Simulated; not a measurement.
A 96-atom cell of Ti on the Hf site in HfSiO4 (I4_1/amd), charge 0, off equilibrium (a step of a relaxation). Computed with PBE, PAW (plane waves to 420 eV). 2×2×2 shifted k-points, no spin polarisation. The relaxation began from host sites, with small random moves.

```
96
Lattice="6.645 6.645 0.000 -6.645 6.645 0.000 0.000 0.000 12.028" Properties=species:S:1:pos:R:3 pbc="T T T"
Ti     0.035     0.000     0.019
Hf    -3.323     3.336     3.009
Hf     0.003     3.329     1.491
Hf    -3.335     6.638     4.491
Hf     3.335     3.332     3.000
Hf     0.034     6.663     0.000
Hf     3.321     6.636     4.509
Hf     0.003     9.977     1.495
Si    -0.025     0.035     2.970
Si    -3.332     3.327     0.000
Si     0.004     3.318     4.505
Si    -3.341     6.670     1.471
Si     3.314     3.322    -0.006
Si    -0.004     6.646     3.009
Si     3.377     6.673     1.503
Si     0.004     9.966     4.518
O      0.011     1.214     1.865
O     -2.111     3.329     1.086
O     -3.332     4.542     4.928
O     -5.439     6.637     4.062
O      0.010     2.090     5.596
O     -1.229     3.310     3.430
O     -3.354     5.424     2.588
O     -4.605     6.662     0.401
O      1.227     3.317     3.412
O      0.004     4.538     5.603
O     -2.128     6.630     0.409
O     -3.361     7.874     2.570
O      2.082     3.322     1.077
O     -0.014     5.425     1.914
O     -1.230     6.647     4.096
O     -3.322     8.743     4.914
O      3.326     4.547     4.924
O      1.217     6.647     4.093
O     -0.014     7.879     1.926
O     -2.114     9.976     1.086
O      3.369     5.434     2.563
O      2.128     6.655     0.404
O      0.003     8.741     5.607
O     -1.228     9.971     3.428
O      4.611     6.639     0.404
O      3.357     7.872     2.565
O      1.226     9.958     3.424
O      0.004    11.186     5.614
O      5.423     6.626     4.067
O      3.313     8.738     4.922
O      2.088     9.966     1.083
O      0.015    12.069     1.850
Hf     0.007     0.001     6.017
Hf    -3.314     3.324     9.023
Hf     0.004     3.302     7.533
Hf    -3.305     6.646    10.505
Hf     3.325     3.320     9.027
Hf     0.001     6.639     6.014
Hf     3.352     6.646    10.531
Hf    -0.003     9.970     7.532
Si     0.031    -0.029     9.071
Si    -3.322     3.317     6.015
Si     0.010     3.282    10.547
Si    -3.312     6.638     7.501
Si     3.324     3.313     6.011
Si     0.002     6.639     9.018
Si     3.326     6.646     7.515
Si     0.012    10.046    10.535
O      0.006     1.209     7.952
O     -2.098     3.314     7.099
O     -3.338     4.557    10.935
O     -5.421     6.690    10.144
O     -0.021     2.061    11.615
O     -1.228     3.298     9.432
O     -3.310     5.421     8.598
O     -4.543     6.643     6.426
O      1.233     3.307     9.425
O      0.013     4.529    11.593
O     -2.101     6.635     6.409
O     -3.304     7.871     8.595
O      2.100     3.315     7.105
O      0.000     5.414     7.933
O     -1.224     6.645    10.112
O     -3.324     8.738    10.940
O      3.324     4.538    10.925
O      1.229     6.635    10.115
O      0.003     7.859     7.937
O     -2.093     9.959     7.105
O      3.324     5.417     8.610
O      2.103     6.637     6.430
O      0.008     8.773    11.640
O     -1.209     9.995     9.468
O      4.548     6.636     6.421
O      3.329     7.853     8.610
O      1.234     9.996     9.466
O      0.020    11.246    11.610
O      5.422     6.621    10.148
O      3.314     8.746    10.938
O      2.102     9.953     7.117
O     -0.008    12.064     7.983
```

**Question.** Which atoms (counted from 1) feel the largest forces, and how much energy is released by the end of this relaxation?

**Answer.** 
```json
[
 {"atom": "Si57", "Fx": "-1.17", "Fy": "1.03", "Fz": "-0.41", "size (eV/Å)": "1.61"},
 {"atom": "Si9", "Fx": "0.64", "Fy": "-1.40", "Fz": "-0.26", "size (eV/Å)": "1.56"},
 {"atom": "Si12", "Fx": "-0.88", "Fy": "-0.77", "Fz": "0.77", "size (eV/Å)": "1.40"},
 {"atom": "Si59", "Fx": "-0.20", "Fy": "0.16", "Fz": "-1.37", "size (eV/Å)": "1.40"},
 {"atom": "Si64", "Fx": "0.02", "Fy": "-1.34", "Fz": "0.37", "size (eV/Å)": "1.39"},
 {"atom": "Si15", "Fx": "0.00", "Fy": "-0.73", "Fz": "-1.17", "size (eV/Å)": "1.38"}
]
```
Relaxation lowers the energy by 0.31 eV.
